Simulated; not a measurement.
Start of a relaxation of (Al,Si)(P,Si) alloy cell AlPSi2 (zinc blende start), prepared with a machine-learned potential:

```xyz
64
Lattice="11.0155 -0.0031 0.0037 -0.0031 11.0198 0.0031 0.0037 0.0031 11.0156" Properties=species:S:1:pos:R:3 pbc="T T T"
Al     5.4745     0.0493     0.0564
Si     8.2343     2.7384     0.0485
Al     8.2864     0.0681     2.6997
Si    -0.0237    -0.0165     0.0088
Al     2.7860     2.7161     0.0251
Al     5.5132     5.5652     0.0301
Si     8.3202     8.2586     0.0719
Al     2.8295     0.0032     2.7355
Si     5.5303     2.8236     2.7946
Si     8.2352     5.5389     2.7456
Al     5.4629     0.0240     5.4339
Al     8.2557     2.8034     5.4414
Al     8.2784     0.0173     8.3163
Al    -0.0127     5.4904     0.0392
Si     2.7730     8.2665     0.0469
Si    -0.0002     2.7737     2.7773
Si     2.7735     5.4890     2.8090
Si     5.5033     8.1743     2.7190
Al     0.0086     0.0735     5.4744
Si     2.8069     2.7924     5.4788
Si     5.4838     5.4720     5.4389
Al     8.2277     8.1550     5.4681
Si     2.7568     0.0558     8.3032
Si     5.4575     2.7648     8.2484
Al     8.2095     5.5253     8.2513
Si    -0.0354     8.2241     2.6871
Al     0.0353     5.5431     5.4456
Al     2.7317     8.1938     5.4868
Si    -0.0051     2.6846     8.3044
Al     2.8028     5.5610     8.2163
Al     5.5012     8.1999     8.2715
Si     0.0585     8.2896     8.2910
P      6.8424     1.4798     1.4200
Si     9.5684     4.0764     1.4599
P      9.6683     1.4594     4.0708
Si     1.2726     1.3581     1.3982
Si     4.1452     4.1468     1.4832
P      6.9387     6.9418     1.4174
P      9.6548     9.5928     1.3527
P      4.1616     1.5056     4.0922
P      6.8471     4.2218     4.1124
P      9.6310     6.8650     4.0224
Si     6.8274     1.4393     6.9164
Si     9.7295     4.0796     6.9481
P      9.6490     1.3917     9.7294
Si     1.4423     6.8963     1.4456
P      4.1737     9.5287     1.4018
P      1.4324     4.0976     4.1169
P      4.1891     6.8086     4.1326
Si     6.8292     9.5780     4.0130
Si     1.4415     1.4488     6.9398
P      4.1846     4.1529     6.8153
P      6.7602     6.7782     6.7897
Si     9.6894     9.5560     6.9198
P      4.1506     1.4006     9.5761
Si     6.8443     4.0277     9.6516
Si     9.6613     6.9884     9.6412
Si     1.3048     9.5774     4.0364
P      1.3339     6.9111     6.9204
Si     4.0502     9.6951     6.9419
Si     1.3519     4.0639     9.5592
P      4.0884     6.9249     9.7016
Si     6.9269     9.5713     9.7670
Si     1.4014     9.6741     9.6705
```

Calculation: PBE (plane waves to 420 eV, PAW). Spin–orbit coupling is left out. Its k-point mesh 2×2×2 shifted by 0.5, 0.5, 0.5, Fermi–Dirac width 0.01 eV.

Held fixed: nothing of the cell; free forces relaxed under 0.03 eV/Å.

Task: What does it relax into, and how much energy is released?

Result: The energy falls by 1.110 eV, and the end has space group P1.

```xyz
64
Lattice="10.9978 0.0060 -0.0017 0.0061 11.0399 0.0046 -0.0017 0.0046 11.0457" Properties=species:S:1:pos:R:3 pbc="T T T"
Al     5.5117    -0.0047    -0.0142
Si     8.2037     2.7751     0.0227
Al     8.2586     0.0264     2.7471
Si    -0.0099     0.0126     0.0306
Al     2.7557     2.7271    -0.0386
Al     5.5023     5.5593     0.0272
Si     8.3199     8.3234     0.0117
Al     2.7322    -0.0735     2.7800
Si     5.4921     2.8641     2.7688
Si     8.2417     5.5486     2.7421
Al     5.4177     0.0113     5.5422
Al     8.2823     2.7616     5.5351
Al     8.2602    -0.0086     8.3385
Al     0.0157     5.5044    -0.0581
Si     2.7684     8.2824     0.0412
Si    -0.0086     2.7382     2.7651
Si     2.7923     5.4900     2.7852
Si     5.5471     8.2641     2.7523
Al     0.0041     0.0041     5.4732
Si     2.7856     2.7887     5.5096
Si     5.5231     5.5090     5.4767
Al     8.2131     8.2530     5.5210
Si     2.7821     0.0465     8.2838
Si     5.5354     2.6987     8.2453
Al     8.2423     5.5137     8.2521
Si     0.0172     8.2726     2.7140
Al     0.0101     5.5258     5.5758
Al     2.6838     8.2858     5.5768
Si     0.0180     2.7791     8.3160
Al     2.6856     5.5604     8.3027
Al     5.4876     8.2900     8.3044
Si     0.0053     8.3363     8.2904
P      6.8322     1.4676     1.4177
Si     9.5947     4.1372     1.4092
P      9.6542     1.4478     4.0836
Si     1.3487     1.3551     1.3936
Si     4.1239     4.1573     1.4224
P      6.9548     6.9597     1.4051
P      9.6482     9.6461     1.3527
P      4.1498     1.4947     4.1177
P      6.8862     4.2063     4.1193
P      9.6199     6.8814     4.0404
Si     6.8504     1.3754     6.8881
Si     9.6686     4.0963     6.9292
P      9.6232     1.3983     9.7544
Si     1.4061     6.8738     1.4085
P      4.1691     9.5579     1.3927
P      1.4278     4.1496     4.1452
P      4.1483     6.8376     4.1436
Si     6.8057     9.6583     4.1024
Si     1.3910     1.4096     6.9311
P      4.1638     4.1784     6.8237
P      6.7773     6.7994     6.8311
Si     9.6579     9.6574     6.9136
P      4.1389     1.3853     9.5935
Si     6.8267     4.1000     9.6503
Si     9.6201     6.9772     9.6578
Si     1.3117     9.5678     4.1066
P      1.3286     6.9424     6.9545
Si     4.0583     9.6808     6.9517
Si     1.3776     4.0755     9.6277
P      4.0818     6.9471     9.7273
Si     6.9280     9.6124     9.7683
Si     1.4085     9.7168     9.6760
```
